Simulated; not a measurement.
ZnO in the wurtzite type, held in plane at the (0001) lattices named and relaxed along the normal at PBE; compressive side, up to a last row just past zero strain. Left out are strains over 5 %, unequal in-plane strains and gaps under 0.1 eV.

Levels used, each named beside its values: PBE (plane waves to 420 eV, PAW); HSE06 with spin-orbit coupling (plane waves to 420 eV, PAW). Geometries and values that name no level are of the first. Values not marked SOC have no spin–orbit coupling; PBE gaps are too small against experiment. HSE06 ran on meshes of its own (6×6×3); its edges and gaps are taken over the mesh and over extra points off it, mostly where PBE has its edges.

| in-plane lattice of | in-plane strain (%) | HSE06+SOC gap (eV) |
|---|---|---|
| GaN -3 % | -4.810 | 2.34 |
| GaN -2 % | -3.830 | 2.37 |
| ZnO -3 % | -3.000 | 2.39 |
| GaN -1 % | -2.850 | withheld |
| ZnO -2 % | -2.000 | 2.41 |
| GaN | -1.870 | 2.41 |
| GaN +1 % | -0.8900 | 2.42 |
| GaN +2 % | 0.09000 | 2.42 |

Fit y = a + b x to the rows shown by least squares, with x the second column and y the third, and predict the withheld row.

The fit gives a = 2.433 and b = 0.0167, with a root-mean-square miss of 0.009 on the rows shown. At x = -2.850 it predicts 2.39; the run gives 2.39, a miss of 0.00.
